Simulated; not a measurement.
Cost and result by functional for the ionisation potential of the (100) surface of zinc-blende GaN (a metastable polymorph) in its 1x1 cell (cut with top plane N, bottom plane N), relaxed from an ideal cut (the real face may reconstruct), outermost plane spacing 1.14 Å in the ideal cut (one of several cuts of this face), with 1 N a cell over the bulk's ratio, in the program (plane waves, PAW). Single points on the PBE structure, on one kind of machine; costs are rough ratios of the slab run's core time (references not counted) to the cheapest single point. r2SCAN's cost holds its higher cutoff (500 against 420 eV). Differences are taken against r2SCAN for comparison alone: no measured value is at hand, so the table doesn't rank accuracy.

Model: 11-atom slab, Ga5N6, 11.4 Å thick at the start, 8x8x1 mesh, Fermi-Dirac 0.025 eV, dipole correction, all atoms relaxed; held to the start's symmetry, so lower structures may exist; spin-polarised from one start with parallel moments (other orders not tried), ending with about 3.0 μB a cell, a value that depends on the mesh; orders that need a larger cell were not tried, no spin-orbit, no U. The slab shows no gap over 0.04 eV on its mesh, so the ionisation potential is taken from the bulk's valence-band top, lined up with the slab's vacuum level, and not from the slab's own Fermi level. These notes are the PBE run's. r2SCAN: The program's check for a lower electronic state was not made.

```csv
functional,relative cost,ionisation potential (eV),less r2SCAN (eV)
PBEsol,1,7.49,-0.12
LDA,2,7.79,0.18
RPBE,2,7.34,-0.27
r2SCAN,2,7.61,0.00
PBE (the relaxed run's value),–,7.48,-0.13
```

The values span 0.45 eV, while the single points' costs differ by a factor of roughly 2. So small a spread can come from the number of SCF steps and the machine's load, so it doesn't rank the functionals by cost: LDA, PBEsol and RPBE need about the same work per step. Differences are of unrounded values.

The program is a quantum-chemistry and plane-wave code.
